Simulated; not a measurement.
# Response to strain in TlBr

Take TlBr in the CsCl type structure (space group Pm-3m, No. 221; a = 4.053 Å) as the base.

Strains are applied to the cell and any free atomic positions relax.

The values are results of plane-wave PAW DFT at the PBE level (unnamed code 420 eV), without spin-orbit coupling, not measurements.

Notes on the quantities. energy relative to the base: free energy F.

```csv
isotropic strain (%),energy relative to the base (meV/atom)
-3,18.6
-2,7.9
-1.5,4.3
-1,1.9
-0.5,?
0,0.0
0.5,0.5
1.5,4.0
2,6.9
```

Q: Fit ΔE = Aε² + Bε³ (ε in %) to the rows shown and predict the withheld row.

A: Least squares on the printed values gives A = 1.86 and B = -0.068 meV/atom (largest residual 0.1 meV/atom); this predicts 0.5 meV/atom, and the run gives 0.4 meV/atom, in agreement.

No phonon test of stability was made.
